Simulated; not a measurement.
The reference is ZnCu$_{2}$SnSe$_{4}$ (space group I-42m, No. 121; a = 5.7642 Å, c = 11.5213 Å).

(Cell as relaxed with PBE.)

Levels (PAW, earlier PAW set): PBE (420 eV, spin-orbit coupling left out); r2SCAN (500 eV, no spin-orbit coupling).

Each level relaxes its own structure.

```tsv
base	PBE	r2SCAN
volume per atom	23.93 Å³	23.10 Å³
lattice parameter a	5.764 Å	5.690 Å
band gap	zero	zero
```

Modification: a hydrostatic pressure of 7 GPa.

```json
[
 {"quantity": "lattice parameter a", "PBE": "5.577 Å", "r2SCAN": "…"},
 {"quantity": "band gap", "PBE": "zero", "r2SCAN": "…"}
]
```

What does r2SCAN give?


- lattice parameter a, r2SCAN: 5.523 Å
- band gap, r2SCAN: 0.15 eV

PBE's lattice parameter a lies 0.0534 Å above r2SCAN's (1.0 %); they disagree on the band gap. Neither level is exact; r2SCAN is the comparison here, not a measurement.

Load acts through the strain it causes; cell and atoms are relaxed under it. No phonon test of stability was made. No other phases were tried under pressure. All final runs are without spin polarisation. A zero or small gap of ZnCu2SnSe4 can be the functional's error rather than a property of the material.
